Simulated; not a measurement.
Amorphous cells of 8 compositions: the gap between the highest filled and lowest empty level at the zone centre, by PBE and by a single point of r2SCAN on the same geometry (PBE, scalar-relativistic without spin-orbit coupling (plane waves to 420 eV, PAW); r2SCAN at 500 eV). The networks come from melt-quench runs on the CHGNet potential at compositions and starting densities chosen by hand, with anions pushed apart in the CHGNet dynamics, and DFT then relaxed them. The cells are small and were quenched far faster than real films, so single cells scatter. Defect or tail levels can set these gaps. The rows are the first to finish with both values and no moments.

| cell | PBE gap x (eV) | r2SCAN gap y (eV) |
|---|---|---|
| A (Hf18O35, 9.13 g/cm3) | 1.39 | 1.63 |
| B (Ga28O42, 4.62 g/cm3) | 1.52 | 2.03 |
| C (Ga24O35, 4.75 g/cm3) | 2.48 | 2.55 |
| D (Al32O48, 2.89 g/cm3) | 3.16 | 3.75 |
| E (Al45O72H9, 3.05 g/cm3) | 3.31 | 3.95 |
| F (Hf10Al10O35, 6.50 g/cm3) | 3.44 | withheld |
| G (Hf27O54, 8.31 g/cm3) | 3.66 | 4.10 |
| H (Hf9Si21O60, 4.31 g/cm3) | 4.22 | 4.69 |

Fit a straight line through the 7 full rows and predict the withheld value for F (Hf10Al10O35, 6.50 g/cm3).

Means: x = 2.820, y = 3.243. Slope = Σ(Δx Δy) / Σ(Δx²) = 7.384 / 6.872 = 1.07; the r.m.s. residual is 0.171. Prediction: 3.243 + 1.07 × (3.44 − 2.820) = 3.91. The run gave 3.97, 0.06 above the line.
